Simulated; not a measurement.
Consider the following.

```
HgS
1.0
    4.46492     0.00000     0.00000
   -2.23246     3.86673     0.03828
    0.00000     0.09661     9.75823
Hg S
3 3
Cartesian
  3.43067   0.06440   6.50549
 -1.71485   3.01088   3.29459
  0.51761   0.88806  -0.00357
  2.00224   0.01610   1.62637
 -1.00161   1.80174   8.12645
  1.23085   2.19380   4.92281
```

A single point on HgS with a change (tensor shear ε_yz = +0.99 %), its geometry relaxed with PBE.

All numbers come from PBE/PAW, noncollinear with spin-orbit coupling. Γ-centred 9×9×4 mesh, Fermi–Dirac width 0.05 eV.

**Question.** What band gap does the calculation give?

**Answer.** 1.83 eV.

**Question.** What is the computed electron mass?

**Answer.** 1.3 mₑ along x, 1.2 mₑ along y, 0.44 mₑ along z (at Γ).

**Question.** Estimate the gap character.

**Answer.** Indirect, k = (0.111, 0, -1/4) in the run's primitive reciprocal basis → Γ.

**Question.** Predict the pressure.

**Answer.** -0.45 GPa.

Single points use the geometry relaxed with PBE. The cells carry an imposed strain or load. Masses are band curvatures over ±0.01 Å⁻¹ around the edge. Whether these cells are dynamically stable was not tested. The cell was made from HgS (space group P3_221, No. 154; made of chains) by this change: tensor shear ε_yz = +0.99 %.
